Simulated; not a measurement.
Band offset of MgSe/LiBr (001) on BaO by the potential line-up, from a (001) superlattice of 8 layers of MgSe and 4 of LiBr (both in the rock salt type), in-plane lattice that of BaO; the cell holds Mg8Se8Li4Br4. Offsets are the edge of LiBr less that of MgSe.

Values marked by level come from PBE (plane waves to 420 eV, PAW); HSE06 (plane waves to 420 eV, PAW). Geometries and values that name no level are of the first. Scalar-relativistic, without spin–orbit coupling; PBE gaps are too small against experiment. Its k-point mesh 6×6×1, Fermi–Dirac width 0.01 eV. HSE06 ran on meshes of its own (5×5×4); its edges and gaps are taken over the mesh and over extra points off it, mostly where PBE has its edges.

```csv
quantity (eV),MgSe,LiBr
valence edge over the bulk's mean potential (HSE06),1.933,-0.203
conduction edge over the same (HSE06),4.433,5.849
```

In the superlattice the mean electrostatic potential energy in LiBr lies +0.080 eV against that in MgSe (PBE).

Problem. Work out the offsets and the type of alignment.

Solution. Valence: -0.203 − (1.933) + (+0.080) = -2.06 eV. Conduction: 5.849 − (4.433) + (+0.080) = +1.50 eV. The junction is type I (straddling).
